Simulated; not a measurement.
**By hand: energy of one form of Ni(CN)2 over another**

Consider the energy of one form of Ni(CN)2 over another. The value is E(A) − E(B), in meV per atom.

A: Ni(CN)2 (Fmm2), 5 atoms in the cell; this is a structure built by hand that this text hasn't matched to a measured one; spin state with PBE: no moments.
```
CELL_PARAMETERS angstrom
      3.39612     3.38308     0.00000
     -3.39612     0.00000    -3.44058
     -3.39612     0.00000     3.44058
ATOMIC_POSITIONS crystal
  Ni 0.00000 0.99900 0.00100
  C  0.36582 0.37269 0.99313
  N  0.60653 0.61398 0.99254
  C  0.63418 0.00687 0.62731
  N  0.39347 0.00746 0.38602
```

B: Ni(CN)2 (Amm2), 5 atoms in the cell; this is a structure built by hand that this text hasn't matched to a measured one; spin state with PBE: no moments.
```xyz
5
Lattice="3.4120 0.0000 0.0000 0.0000 3.3752 3.4352 0.0000 -3.3752 3.4352" Properties=species:S:1:pos:R:3 pbc="T T T"
Ni     0.0000     0.0000    -0.0100
C      0.0000     1.2363     1.3036
N      0.0000    -1.3271     5.5719
C      0.0000     2.1388     4.7388
N      0.0000     1.3271     5.5719
```

Method: PAW, neutral cells at 0 K with nuclei at rest, on structures from PBE+D3(BJ). The program runs with its PAW set soft_1. Other levels take these structures. The lattices are those relaxed with PBE+D3(BJ), so at other levels the solids can be strained, which adds to the spread. Space groups of crystals are read within 0.01 Å. No Hubbard U is applied.

Total energies of the cells in eV, at zero smearing width. They compare only within one column; the weights balance every element.

| cell | atoms | weight | r2SCAN+D4 | RPBE |
|---|---|---|---|---|
| A: Ni(CN)2 (Fmm2) | 5 | +1 | -7117.08077 | -7118.99413 |
| B: Ni(CN)2 (Amm2) | 5 | −1 | -7117.11462 | -7118.98444 |

r2SCAN+D4: (-7117.08077) − (-7117.11462) = 0.034 eV; dividing by 5 atoms gives 7 meV/atom.

RPBE: (-7118.99413) − (-7118.98444) = -0.010 eV; dividing by 5 atoms gives -2 meV/atom.

What follows from the r2SCAN+D4 value: Against the thermal energy at 300 K, k_BT = 25.9 meV, the difference of 6.8 meV per atom is 0.26 k_BT. To turn the order at 1000 K, where k_BT = 86.2 meV, the higher one would need 0.079 k_B per atom more entropy.
